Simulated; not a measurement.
Consider the surface energy of the Bi(0001) slab, the mean of its two faces. Reaction: 6 Bi (R-3m) → cell A.

Cell A: a slab of Bi (R-3m) cut along (0001), 6 atoms, hexagonal cell of 4.58 Å (18.2 Å²), symmetry P-3m1, 9.9 Å thick under 16 Å of vacuum, in-plane vectors held at the crystal's; planes from bottom to top: Bi × 6, in three buckled bilayers, with longer and weaker bonds between them than within; all atoms within 0.5 Å of the crystal's sites, so no reconstruction; spin state with PBE: run without spin, k-point mesh 12×12×1.
```xyz
6
Lattice="4.5801 0.0000 0.0000 -2.2901 3.9665 0.0000 0.0000 0.0000 25.7669" Properties=species:S:1:pos:R:3 pbc="T T T"
Bi     0.0000     0.0000     9.5505
Bi     2.2901     1.3222     7.9277
Bi     2.2901     1.3222    13.6907
Bi     0.0000     2.6443    12.0762
Bi     0.0000     2.6443    17.8392
Bi     0.0000     0.0000    16.2164
```

Reference: Bi (R-3m), 2 atoms in the cell, a perfect crystal on lattice vectors that match the other cells', k-point mesh 12×12×12 on the run's own vectors.

All numbers come from an electronic-structure code, plane waves with PAW, the program's default PAW set, cutoff 420 eV, 500 eV for r2SCAN. The structures are at rest with PBE, within the held lattices; other levels are single points on them. Neutral cells; Fermi-Dirac smearing of at most 0.10 eV in the solids, energies taken to zero width. The lattices are those relaxed with PBE, so at other levels the solids can be strained, which adds to the spread. A dispersion term (D3(BJ), or D4 for r2SCAN) was computed beside these levels and is taken off wherever the name lacks it. Nuclei at rest; no vibrational terms. The structures are the rest points that the relaxations reached, not proven lowest. The runs are scalar-relativistic, without spin-orbit coupling. Values are for these cell sizes.

### Question
Give the value at the level r2SCAN.

### Answer
0.18 J/m², for 6 Bi (R-3m) → cell A.

### Question
List the value at the remaining levels and say how far they part.

### Answer
| Functional | value (J/m²) | less r2SCAN |
|---|---|---|
| PBE | 0.16 | -0.02 |

The levels span only 0.02 J/m², too little to tell them apart.
